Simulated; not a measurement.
Candidates (primitive cells; geometry: relaxed with this functional, without spin-orbit coupling):
A. YIr₂ (Fd-3m), a = 5.2983 Å, b = 5.2983 Å, c = 5.2983 Å, α = 60.00°, β = 60.00°, γ = 60.00°
B. YAl2 (Fd-3m), a = 5.521 Å, b = 5.521 Å, c = 5.521 Å, α = 60.00°, β = 60.00°, γ = 60.00°
C. ZrW2 (Fd-3m), a = b = c = 5.3587 Å, α = β = γ = 60.00°
D. YNi$_{2}$ (Fd-3m), a = 4.9983 Å, b = 4.9983 Å, c = 4.9983 Å, α = 60.00°, β = 60.00°, γ = 60.00°

### Question
Rank these by resistivity at 300 K (lowest first), as PBEsol, DFPT electron-phonon coupling, linearised Boltzmann equation gives it.

### Answer
C (11.6 μΩ·cm), D (23 μΩ·cm), B (34 μΩ·cm), A (71 μΩ·cm)

Metals; harmonic phonons alone scatter; means over directions. Halving the electron mesh moves these values by up to 10 %; q meshes are mostly untested. Some of the runs warned that the eigensolver left states short of its tolerance. Spin-orbit coupling is left out.

Formula and space group known from diffraction (Crystallography Open Database), not checked to be the room-temperature form: YIr2 (Fd-3m), YNi2 (Fd-3m), ZrW2 (Fd-3m). Treated as nonmagnetic (a ferromagnetic start lost its moment, other orders weren't tried): YNi2 (Fd-3m). The missing spin-orbit coupling matters most for YIr2 (Fd-3m), ZrW2 (Fd-3m).
